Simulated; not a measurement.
Step 2 of the relaxation of Cu vacancy + Sn on the Cu site in fcc Cu, charge 0: positions (Å) and forces (eV/Å). Level of theory: PBE, PAW (plane waves to 420 eV). 6×6×6 shifted k-points, no spin polarisation. The relaxation began from host sites. No random moves were made, so the site's symmetry is held.

```
31
Lattice="7.2600 0.0000 0.0000 0.0000 7.2600 0.0000 0.0000 0.0000 7.2600" Properties=species:S:1:pos:R:3:forces:R:3 pbc="T T T"
Sn     0.0000     1.7683     1.7683    0.0000   -0.3331   -0.3331
Cu     1.8421    -0.0275     1.8126    0.2531   -0.3118   -0.0722
Cu     1.8421     1.8126    -0.0275    0.2531   -0.0722   -0.3118
Cu     0.0000    -0.0270     3.6529    0.0000   -0.2769    0.2952
Cu     0.0000     1.8079     5.4529    0.0000   -0.0989    0.0675
Cu     1.8118    -0.0041     5.4553   -0.0818   -0.0179    0.0723
Cu     1.8354     1.8121     3.6533    0.2416    0.0246    0.2999
Cu     0.0000     3.6529    -0.0270    0.0000    0.2952   -0.2769
Cu     0.0000     5.4529     1.8079    0.0000    0.0675   -0.0989
Cu     1.8354     3.6533     1.8121    0.2416    0.2999    0.0246
Cu     1.8118     5.4553    -0.0041   -0.0818    0.0723   -0.0179
Cu     0.0000     3.6472     3.6472    0.0000    0.2085    0.2085
Cu     0.0000     5.4573     5.4573    0.0000    0.0877    0.0877
Cu     1.8183     3.6383     5.4466   -0.0002    0.0219    0.0071
Cu     1.8183     5.4466     3.6383   -0.0002    0.0071    0.0219
Cu     3.6300    -0.0059    -0.0059    0.0000   -0.0238   -0.0238
Cu     3.6300     1.8143     1.8143    0.0000    0.0040    0.0040
Cu     5.4179    -0.0275     1.8126   -0.2531   -0.3118   -0.0722
Cu     5.4179     1.8126    -0.0275   -0.2531   -0.0722   -0.3118
Cu     3.6300    -0.0062     3.6400    0.0000   -0.0125    0.0160
Cu     3.6300     1.8142     5.4458    0.0000   -0.0109    0.0079
Cu     5.4482    -0.0041     5.4553    0.0818   -0.0179    0.0723
Cu     5.4246     1.8121     3.6533   -0.2416    0.0246    0.2999
Cu     3.6300     3.6400    -0.0062    0.0000    0.0160   -0.0125
Cu     3.6300     5.4458     1.8142    0.0000    0.0079   -0.0109
Cu     5.4246     3.6533     1.8121   -0.2416    0.2999    0.0246
Cu     5.4482     5.4553    -0.0041    0.0818    0.0723   -0.0179
Cu     3.6300     3.6361     3.6361    0.0000    0.0073    0.0073
Cu     3.6300     5.4490     5.4490    0.0000    0.0136    0.0136
Cu     5.4417     3.6383     5.4466    0.0002    0.0219    0.0071
Cu     5.4417     5.4466     3.6383    0.0002    0.0071    0.0219
```

The cell's energy here lies 0.12 eV above the relaxed end, reached after 5 steps.
